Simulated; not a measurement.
# H on the 1x1 (110) surface of bcc W, one in a 2x1 cell, started at the site 'hollow W-W-W'

Method: PBE (plane waves to 420 eV, PAW).

Model: 9-atom slab, 6.6 Å thick at the start under the adsorbate (thin: gaps and levels are the slab's own), 6x12x1 mesh, Fermi-Dirac 0.1 eV, dipole correction, 4 atoms held, the rest relaxed; no symmetry held; no spin, no spin-orbit, no U, no dispersion correction. At the end it is bonded to 3 W. In PBE it is, or lies within 0.03 eV of, the lowest of the starts that converged.

```
Property                                                                                                               Result
--------------------------------------------------------------------------------------  -------------------------------------
adsorption energy against ½ H2(g)                                                                                    -0.79 eV
work function of the top face                                                                                         4.65 eV
change of the work function                                                                                          -0.16 eV
change of the step from the bottom to the top vacuum level, against the clean slab                                   -0.15 eV
energy released by relaxation                                                                                        0.039 eV
height of the binding atom over the mean of the host atoms within 0.3 Å of the top one                             2.040 bohr
nearest host atoms of the binding atom                                                  W at 1.91 Å, W at 2.07 Å, W at 3.34 Å
largest move of a host atom                                                                                            0.05 Å
cost                                                                                                   roughly 5 core-minutes
```

A negative adsorption energy means that the adsorbate is more stable on the surface than in its reference.
